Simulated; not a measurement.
Pressure series in Ga3Co

Take Ga$_{3}$Co (space group P4_2/mnm, No. 136; non-magnetic) as the base.

```
CELL_PARAMETERS angstrom
      6.16845     0.00000     0.00000
      0.00000     6.16845     0.00000
      0.00000     0.00000     6.36093
ATOMIC_POSITIONS crystal
  Ga 0.50000 0.00000 0.00000
  Ga 0.50000 0.00000 0.50000
  Ga 0.00000 0.50000 0.50000
  Ga 0.00000 0.50000 0.00000
  Ga 0.65214 0.34786 0.74435
  Ga 0.34786 0.65214 0.25565
  Ga 0.15214 0.15214 0.24435
  Ga 0.84786 0.84786 0.75565
  Ga 0.34786 0.65214 0.74435
  Ga 0.65214 0.34786 0.25565
  Ga 0.84786 0.84786 0.24435
  Ga 0.15214 0.15214 0.75565
  Co 0.84610 0.15390 0.00000
  Co 0.15390 0.84610 0.00000
  Co 0.34610 0.34610 0.50000
  Co 0.65390 0.65390 0.50000
```

Cell and atoms are relaxed at each pressure.

Computed with plane-wave PAW DFT at the PBEsol level (unnamed code 420 eV), scalar-relativistic without spin-orbit coupling.

```tsv
pressure (GPa)	volume per atom (Å³/atom)
-2	15.406
-1	?
0	15.127
0.7	15.036
1.5	14.935
3	14.756
5	14.534
7.5	14.280
10	14.049
```

Task: Fit the third-order Birch–Murnaghan form P(V) = (3B₀/2)[(V₀/V)^(7/3) − (V₀/V)^(5/3)]·[1 + (3/4)(B₀′ − 4)((V₀/V)^(2/3) − 1)] (squares taken in P) to the rows shown and predict the withheld row.

Result: Least squares on the printed values gives V₀ = 15.127 Å³/atom, B₀ = 114 GPa, B₀′ = 4.6; this predicts 15.263 Å³/atom, and the run gives 15.262 Å³/atom, in agreement.

Load acts through the strain it causes; cell and atoms are relaxed under it. No phonon test of stability was made. Competing high-pressure phases were not computed. Seeded moments were not kept for the base. All final runs are without spin polarisation.
